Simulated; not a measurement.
## H2O on the 1x1 (101) surface of tetragonal HfO2 (a metastable polymorph) (cut with top plane O), one in a 2x1 cell, started at the site 'top O'

Host crystal: tetragonal HfO2, with a band gap (PBE, scalar-relativistic without spin-orbit coupling).

Computed with r2SCAN, at the PBE geometry (plane waves to 500 eV, PAW).

Set-up: 39 atoms, 7.6 Å thick at the start under the adsorbate (thin: gaps and levels are the slab's own); mesh 3x3x1; 0.01 eV smearing; dipole correction on; single point; no symmetry held, on the structure that PBE left; no spin, no spin-orbit, no U, no dispersion correction. At the end it is bonded to Hf + O. In PBE this state lies 0.04 eV over the lowest of the starts that converged ('over O at depth 1.5 Å', where the adsorbate came apart).

| Property | Value |
|---|---|
| energy of the end state, in which the adsorbate came apart, against H2O(g) at the same level | -1.79 eV |
| change of the step from the bottom to the top vacuum level, against the clean slab | -0.49 eV |
| height of the binding atom over the mean of the host atoms within 0.3 Å of the top one | 0.920 Å |
| note | in the relaxation the adsorbate left its starting site by 1.9 Å |

A negative adsorption energy means that the adsorbate is more stable on the surface than in its reference.
